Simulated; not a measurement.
Results of r²SCAN (PAW) for CaTiO3 (Pnma, No. 62).

Settings: plane-wave cutoff 560 eV, 6×6×6 k mesh, Fermi–Dirac smearing 0.01 eV, no spin polarisation, scalar-relativistic PAW data made under PBE.

A third-order Birch–Murnaghan fit to the energies gives V0 = 11.140 Å³/atom, B0 = 191 GPa, B′ = 4.2.

```tsv
V (Å³/atom)	P (GPa)
10.695	[?]
10.918	[?]
11.141	-0.01
11.364	-3.63
11.586	[?]
```

Question: Estimate the withheld pressures from this fit; the answers are the runs' own values.

Answer: 
- 10.695, P (GPa): 8.48
- 10.918, P (GPa): 4.02
- 11.586, P (GPa): -6.89

The formula P = (3/2) B0 (x^(7/3) − x^(5/3)) [1 + (3/4)(B′ − 4)(x^(2/3) − 1)] with x = V0/V meets the computed pressures within 0.02 GPa when these rounded values are put in.

Shape and atoms are relaxed at each volume.

Note: the relaxation could not lower the start's symmetry, so the cell can be a saddle point above a distorted one.
